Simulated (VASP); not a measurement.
## KMgF3: energy against volume

KMgF3 (cubic perovskite, Pm-3m, 13.231 Å³/atom and stress up to 0.05 GPa in the relaxed cell, cube axes along x, y and z) under an equal strain ε along all three axes. PBE in VASP (plane waves, PAW), 600 eV, 8×8×8 Γ-centred mesh, Gaussian smearing 0.05 eV; ions are relaxed, or left where forces stay under 0.02 eV/Å, within the symmetry of each cell.

Here V stands for volume and E for E less E0. The pressures come from the computed stress, uncorrected for the finite plane-wave basis (Pulay stress), so they pass zero at a slightly smaller volume than the energy's minimum. The relaxed cell was set by this stress too.

```csv
volume (Å³/atom),E less E0 (meV/atom),pressure (GPa)
12.4526,12.75,4.69
12.6442,7.40,3.37
12.8377,3.56,2.15
13.0332,1.08,1.01
13.2307,0.00,-0.05
13.4301,0.17,-1.03
13.6316,1.56,-1.95
13.8350,4.05,-2.80
14.0405,7.70,-3.58
14.4575,?,?
```

### Question
Using the third-order Birch-Murnaghan form, a cubic in V^(-2/3), estimate the missing E at V = 14.4575 from the other rows, showing the fit.

### Answer
With u = V^(-2/3) - 0.179, the rows have u = 0.007134, 0.005249, 0.003393, 0.001565, -0.000237, -0.002011, -0.003759, -0.005481, -0.007178. Least squares gives E = 0.067 + 349.12·u + 198446·u² + 254085·u³. Residuals (row less fit): 0.000, -0.004, 0.014, -0.020, 0.005, 0.005, 0.015, -0.023, 0.008; standard error 0.017 (degrees of freedom: 5). Its minimum lies at u = -0.000881, so V0 = (0.178119)^(-3/2) = 13.30. There d²E/du² = 395500 and d³E/du³ = 1525000, so B0 = (4/9) × 13.30^(-7/3) × 395500 × 0.160218 = 67.2 GPa (the last factor turns the table's units into GPa), and B0' = 4 + (2/3) × 0.178119 × (1525000)/395500 = 4.5. B0' rests on the cubic coefficient alone and has a standard error of 0.1 from these residuals. At the withheld row, u = -0.010498, so E = 0.067 + 349.12 × (-0.010498) + 198446 × (-0.010498)² + 254085 × (-0.010498)³ = 17.978 meV/atom. The calculation gives 17.93 meV/atom, 0.048 meV/atom below the prediction (0.3 % of the range of E in the table). The row lies outside the fitted rows, so this is an extrapolation. From the scatter of the fitted rows alone, a prediction at this place has a standard error of 0.070 meV/atom, so the miss is 0.7 times that.

The primitive cell can neither tilt nor turn polar against its symmetry, as such crystals can under strain. Other structures, which can take over under pressure, weren't tried. The same form fitted to the pressure column gives B0' = 4.5; series where the two differ by over 0.4 aren't shown. Rows are the converged runs of the series near zero and its far end, less any whose ions stayed unrelaxed beside relaxed ones; series whose fitted rows scatter by over a few per cent of the range, as at a crossing or softening among them, aren't shown in this form.
